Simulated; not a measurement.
# Ti on a Zn site (middle of the slab) in a 2x2 cell of the 1x1 (10-10) surface of wurtzite ZnO (cut with top plane O + Zn)

Host crystal: wurtzite ZnO, with a band gap (PBE, scalar-relativistic without spin-orbit coupling).

All values below come from PBE (plane waves to 420 eV, PAW).

Model: 64-atom slab, 9.4 Å thick at the start (thin: gaps and levels are the slab's own), 3x2x1 mesh, Fermi-Dirac 0.01 eV, dipole correction, 12 atoms held, the rest relaxed; start symmetry kept, larger cells not searched; spin-polarised, no spin-orbit, no U. The starting moment vanished, so the values are those of a non-magnetic state; Ti with two d electrons left can carry a moment, and a magnetic state may lie lower. The number of filled bands differs between k-points, so this state is metallic, and its values may shift on a denser mesh.

```json
{
  "formation energy against hcp Ti, hcp Zn": "-57.7 kcal/mol",
  "change_of_the_step_from_the_bottom_to_the_top_vacuum_level_against_the_clean_slab": "0.11 eV",
  "energy_released_by_relaxation": "1.04 eV",
  "magnetic_moment_of_the_cell": "0.00 μB",
  "largest_move_of_a_host_atom": "0.20 Å"
}
```
